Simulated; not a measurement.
(BP)4/(AlN)5 zinc blende (111) superlattice on BP (AlN held in this type, which need not be the stable form)

A (111) superlattice of 4 double layers of BP and 5 of AlN (both in the zinc blende type), in-plane lattice that of BP; the cell holds B4P4Al5N5 (AlN held in this type, which need not be the stable form).

Levels used, each named beside its values: PBE (plane waves to 420 eV, PAW); r2SCAN (plane waves to 500 eV, PAW). Geometries and values that name no level are of the first. No spin–orbit coupling; PBE gaps are too small against experiment. Its k-point mesh 9×9×1, Fermi–Dirac width 0.01 eV.

- period: 23.45 Å
- in-plane lattice vector: 3.216 Å
- strain of bulk AlN held on this lattice, in plane and along the normal: +3.30 %, then -1.10 %
- PBE gap of the superlattice over the mesh and listed points off it: closed, bands overlapping by 0.5 eV
- slope of the mean potential energy in BP: -1.4 MV/cm × e
- slope of the mean potential energy in AlN: +5.9 MV/cm × e
- r2SCAN gap of the superlattice over the mesh and listed points off it: closed, bands overlapping by 0.3 eV

```xyz
18
Lattice="3.2162 0.0000 0.0000 -1.6081 2.7853 0.0000 0.0000 0.0000 23.4459" Properties=species:S:1:pos:R:3 pbc="T T T"
B      0.0000     0.0000    -0.0648
P      0.0000     0.0000     1.8797
B      0.0000     1.8569     2.5260
P      0.0000     1.8569     4.4977
B      1.6081     0.9284     5.1534
P      1.6081     0.9284     7.1262
B      0.0000     0.0000     7.7710
P      0.0000     0.0000     9.7370
Al     0.0000     1.8569    10.9807
N      0.0000     1.8569    12.8633
Al     1.6081     0.9284    13.4714
N      1.6081     0.9284    15.3665
Al     0.0000     0.0000    15.9813
N      0.0000     0.0000    17.8836
Al     0.0000     1.8569    18.4944
N      0.0000     1.8569    20.4008
Al     1.6081     0.9284    20.9997
N      1.6081     0.9284    22.9093
```
